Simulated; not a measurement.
Input and output of a zone-centre phonon calculation for Y₂CN₂O₂ (P-3m1, 7 atoms in the cell).

Level of theory: LDA (PW92), PAW files made with PBE (plane waves).

```xyz
7
Lattice="3.6694 0.0000 0.0000 -1.8347 3.1778 0.0000 0.0000 0.0000 8.1035" Properties=species:S:1:pos:R:3 pbc="T T T"
Y      0.0000     2.1185     5.4903
Y      1.8347     1.0593     2.6132
C      0.0000     0.0000     0.0000
N      0.0000     0.0000     1.2167
N      0.0000     0.0000     6.8868
O      0.0000     2.1185     3.2143
O      1.8347     1.0593     4.8892
```

Reference input (self-consistent single point, DFT, PBEsol, plane waves, PAW files made with PBE): basis.ecutwfc = 420 eV; kpoints.mp_grid.grid = 7 7 3; hamiltonian.xc = pbesol; hamiltonian.pseudopotentials = {kind: paw} (the program's default PAW files); scf.occupations.method = fixed. This run's input differs from it in these lines:

Input:
```diff
@@ -19,3 +19,3 @@
 hamiltonian:
-  xc: pbesol
+  xc: lda
   pseudopotentials: { paw: { folder: ./paw }, kind: paw }
@@ -23,6 +23,6 @@
   occupations: { method: fixed }
-output:
-  forces: true
-  eigenvalues: true
-  stress: true
+phonons:
+  method: dfpt
+  dielectric: true
+  rigid_motions: translations
```

Output, abridged:

```
SCF iter   1: F=—  HF=-9605.851847 eV  |F-HF|=—  |Δ(HF+E_count)|=         —  Δρ=8.07e-2  dr2=7.85e0  ethr=3.10e-3  ⟨swp⟩=4.2  Hψ=4699  notcnv=0  defer=184
all-band conjugate gradients solve this SCF's bands
preconditioner: auto → Resta (q_TF=auto, 2.437 Å⁻¹)
SCF iter   2: F=—  HF=-9603.810946 eV  |F-HF|=—  |Δ(HF+E_count)|=    2.04e0  Δρ=3.83e-2  dr2=1.53e0  ethr=3.10e-3  ⟨swp⟩=2.4  Hψ=2642  notcnv=0  defer=160
   [... lines left out ...]
SCF iter   9: F=—  HF=-9603.219903 eV  |F-HF|=—  |Δ(HF+E_count)|=   2.05e-6  Δρ=7.90e-6  dr2=5.75e-8  ethr=1.97e-9  ⟨swp⟩=2.0  Hψ=1960  notcnv=0  defer=127
SCF iter  10: F=—  HF=-9603.219903 eV  |F-HF|=—  |Δ(HF+E_count)|=   1.37e-8  Δρ=1.24e-6  dr2=2.03e-9  ethr=1.20e-10  ⟨swp⟩=2.0  Hψ=1934  notcnv=0  defer=127
SCF iter  11: F=—  HF=-9603.219903 eV  |F-HF|=—  |Δ(HF+E_count)|=  7.17e-10  Δρ=5.37e-7  dr2=2.53e-10  ethr=4.23e-12  ⟨swp⟩=2.0  Hψ=1964  notcnv=0  defer=127
SCF iter  12: F=-9603.219903 eV  HF=-9603.219903 eV  |F-HF|=5.46e-12  |Δ(HF+E_count)|=  1.82e-12  Δρ=1.35e-7  dr2=1.62e-11  ethr=1.00e-12  ⟨swp⟩=14.8  Hψ=8518  notcnv=0
SCF 1 converged in 12 iterations: F = -9603.219903 eV  dr2 = 1.62e-11
DFPT response loops at Γ: preconditioner auto → Resta (q_TF=auto, 2.437 Å⁻¹)  ε∞=4.0 (no band partly filled) …
── the response to a field inside a basis, on 8×8×4 k-points: an SCF that follows is theirs, and a resumed run solves both again ──
Crystal: 7 atoms, lattice volume = 94.492 Å³
Bands: 25, of which v1, the nominal top of the filled ones, is band 24 counted from 1 (23 counted from 0)
k-points: 72 of 256 (irreducible under 4 space group operations)
Initial density: handed on by an earlier stage of this run
Initial wavefunctions: pseudopotential atomic-orbital guess (no wavefunctions were taken with the density)
   [... lines left out ...]
Free energy (F): -9603.219903 eV
Fermi energy:    7.315496 eV
   [... lines left out ...]
        107.90      2             0.0000
        197.59      2             0.0000
        201.62      1             7.5117
   [... 12 lines left out ...]
  optical modes at Γ + LO–TO along q̂ = [0.0000, 0.0000, 1.0000]:
      ω (cm⁻¹)  modes    IR ((D/Å)²/amu)
        107.90      2             0.0000
        197.59      2             0.0000
        201.62      2            15.0233
   [... 9 lines left out ...]
```

The first SCF converged in 12 iterations; with the second, on the k-points of the field response, the run took 16 in all. 

Summary of the result:
* **Free energy E − TS (on the zero of these files)**: -9603.2199 eV
* **Top of the valence band (on the code's own zero)**: 7.32 eV
* **Gap on the k-point mesh**: 3.75 eV
* **Zone-centre frequencies (cm⁻¹; negative means imaginary)**: 0, 0, 0, 108, 108, 198, 198, 202, 202, 252, 272, 430, 430, 444, 473, 486, 486, 616, 616, 1356, 2205
* **ε∞ at this k-point mesh, which may be far from converged in small-gap cells (xx, yy, zz)**: 3.69, 3.69, 4.97
* **Born charges at this mesh (mean of the diagonal, e)**: Y 3.83, Y 3.83, C 1.61, N -2.08, N -2.08, O -2.56, O -2.56

The starting cell comes from a database of computed structures (which also holds hypothetical and non-ambient phases and stackings), without a prior relaxation at this level. Its lattice was rescaled by a random factor within 2.5 % of one. The frequencies listed for the zone centre hold no LO-TO term.

Cost on one core of a shared machine: roughly 2 min.
